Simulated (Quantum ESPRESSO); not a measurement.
**Short convergence ladders for Cr (P4/nmm, 2 atoms in the cell)**

```
Cr
1.0
    2.87136     0.00000     0.00000
    0.00000     2.87136     0.00000
    0.00000     0.00000     2.87136
Cr
2
Cartesian
  0.00000   0.00000   0.05000
  1.43568   1.43568   1.43568
```
Moments meant for the start (each program seeds them in its own way; μB, in the order of the atoms Cr Cr): 1.5 -1.5.

Base method: PBE, PSlibrary PAW (PBE) pseudopotentials (plane waves; Quantum ESPRESSO).

Base settings: ecutwfc = 55 Ry; ecutrho = 495 Ry; occupations = smearing; smearing = fermi-dirac; degauss = 0.0073499 Ry; nspin = 2; potentials = {Cr1: Cr.pbe-spn-kjpaw_psl.1.0.0.UPF, Cr2: Cr.pbe-spn-kjpaw_psl.1.0.0.UPF}; K_POINTS = automatic 4 4 4 0 0 0; conv_thr = 1e-11 Ry; mixing_beta = 0.4.

The count of work is k-points × plane waves × bands × iterations; it is no time. Core times come from one kind of shared machine, to one figure; runs under 30 s give none.

**The cutoff for other potential files**

Level: DFT, PBE, plane waves, GBRV 1.5 ultrasoft (PBE) pseudopotentials.

In this ladder: pseudopotentials = {Cr1: cr_pbe_v1.5.uspp.F.UPF, Cr2: cr_pbe_v1.5.uspp.F.UPF}. Moved along: ecutrho.

The second cell is the first with its lattice scaled by 0.98.

The mesh stays at the base's, so the ladder's end is converged at best in this setting alone.

Only quantities that move along the ladder and can be compared are tabulated.

The magnetic state is not the same in all runs (site moments differ, or a search went on to a lower state), so steps between rows are not convergence errors alone.

```csv
ecutwfc,free energy less the last step's (meV/atom),energy of the compressed cell less the first (meV/atom),pressure (GPa),largest difference of a force vector from the last step's (eV/Å),count of work / last,core time / last (rough)
22 Ry,4805.38,32.55,-359.13,0.632,0.16,–
28 Ry,451.81,37.49,-56.77,0.131,0.25,–
35 Ry,16.31,-0.05,-8.87,0.002,0.22,–
50 Ry,5.73,-0.37,-6.95,0.000,0.32,0.3
75 Ry,2.51,-0.43,-6.92,0.000,0.62,0.5
100 Ry,0.00,-0.40,-7.03,0.000,1.0,1
```

Coarsest ecutwfc that holds the forces within 0.01 eV/Å of the last step, with all finer ones: 35 Ry, at 0.22 of the last step's count of work; the step before is off by 0.13 eV/Å.

Coarsest ecutwfc that holds the pressure within 0.5 GPa of the last step, with all finer ones: 50 Ry, at 0.32 of the last step's count of work and about 0.3 of the last step's time; the step before is off by 1.8 GPa.

Coarsest ecutwfc that holds the energy of the compressed cell less the first within 2 meV/atom of the last step, with all finer ones: 35 Ry, at 0.22 of the last step's count of work; the step before is off by 38 meV/atom.

At the lowest cutoff the pressure lies 352 GPa under the last step's, the usual sign of Pulay stress in an incomplete plane-wave basis.

**The density cutoff**

The mesh stays at the base's, so the ladder's end is converged at best in this setting alone.

Only quantities that move along the ladder and can be compared are tabulated.

The magnetic state is not the same in all runs (site moments differ, or a search went on to a lower state), so steps between rows are not convergence errors alone.

```tsv
ecutrho	free energy less the last step's (meV/atom)	pressure (GPa)	largest difference of a force vector from the last step's (eV/Å)	core time / last (rough)
110 Ry	-914.77	-11.49	0.817	0.7
165 Ry	-606.05	33.71	0.515	0.9
220 Ry	-36.43	-2.27	0.005	0.3
330 Ry	-3.89	-7.62	0.002	0.7
495 Ry	-0.46	-7.91	0.001	0.6
550 Ry	-0.19	-7.90	0.000	0.4
880 Ry	0.00	-7.93	0.000	1
```

The core times rise and fall without order along this ladder, so they don't show what the density cutoff costs.

Coarsest ecutrho that holds the pressure within 0.1 GPa of the last step, with all finer ones: 495 Ry; the step before is off by 0.31 GPa.

Coarsest ecutrho that holds the free energy within 5 meV/atom of the last step, with all finer ones: 330 Ry; the step before is off by 36 meV/atom.

Coarsest ecutrho that holds the forces within 0.02 eV/Å of the last step, with all finer ones: 220 Ry; the step before is off by 0.51 eV/Å.

On the base run: the starting cell has typed, rounded lattice constants, without a prior relaxation at this level. Its lattice was rescaled by up to half a per cent. One atom was moved a little off its site on purpose. The starting moments vanished: the run ended non-magnetic, which need not be the lowest state. In the base run, with a pressure of about -8 GPa the cell is away from its equilibrium volume at this level. Without a gap this mesh is coarse (it stands for a supercell whose shortest vector is 11 Å).
